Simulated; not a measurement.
```
Ag
1.0
    2.93331     0.00000     0.00000
   -1.46666     2.54032     0.00000
    0.00000     0.00000    23.95840
Ag
10
Direct
  0.00000   0.00000   0.00013
  0.33333   0.66667   0.10026
  0.66667   0.33333   0.20018
  0.00000   0.00000   0.30009
  0.33333   0.66667   0.40000
  0.66667   0.33333   0.49991
  0.00000   0.00000   0.59982
  0.33333   0.66667   0.69974
  0.66667   0.33333   0.79987
  0.33333   0.66667   0.90000
```

Method: PBE (plane waves to 420 eV, PAW). Scalar-relativistic, without spin–orbit coupling. Its k-point mesh 27×27×5, Fermi–Dirac width 0.1 eV.

Problem. This stack holds a planar fault. Which, and at what energy?

Solution. 1 × extrinsic fault in 3C of Ag, layers hccccccchc; about 20 mJ/m² each.
